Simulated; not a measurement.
A (0001) superlattice of 6 layers of CdS and 6 of CdSe (both in the wurtzite type), in-plane lattice that of CdSe strained by -3 %; the cell holds Cd12S6Se6. The layers are 20.3 Å (CdS) and 22.0 Å (CdSe) thick, and the averaged potential energy of an electron has a slope of +1.3 MV/cm × e in CdS.

Level of theory: PBE (plane waves to 420 eV, PAW). No spin–orbit coupling. Its k-point mesh 9×9×1, Fermi–Dirac width 0.01 eV.

### Question
What slope does periodicity ask of CdSe, and what drop builds up across CdS?

### Answer
The potential must return over a period, so the slope in CdSe is −(+1.3) × 20.3 / 22.0 = -1.2 MV/cm × e if the steps at the two interfaces cancel; the supercell shows -1.1. The drop across CdS is 0.26 eV.
